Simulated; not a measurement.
## Sb₂O₃ (Fd-3m, No. 227): static dielectric constant by level of theory

No measured value is used here.

```json
[
 {"level (code)": "LDA", "value": "13.6", "cell (Å³/atom)": "15.92"},
 {"level (code)": "PBEsol", "value": "?", "cell (Å³/atom)": "16.92"},
 {"level (code)": "r²SCAN", "value": "8.41", "cell (Å³/atom)": "18.02"}
]
```

Q: Fill in the missing entries.

A: 
- PBEsol, value: 11.7

LDA, PBEsol, r²SCAN: the relaxation kept the start's symmetry, and the phonons at Γ show no imaginary mode. Each level is taken at its own relaxed cell. Cutoffs differ between the levels. The program's density-functional and Hartree–Fock values are scalar-relativistic unless marked +SOC, with PAW data made under PBE.
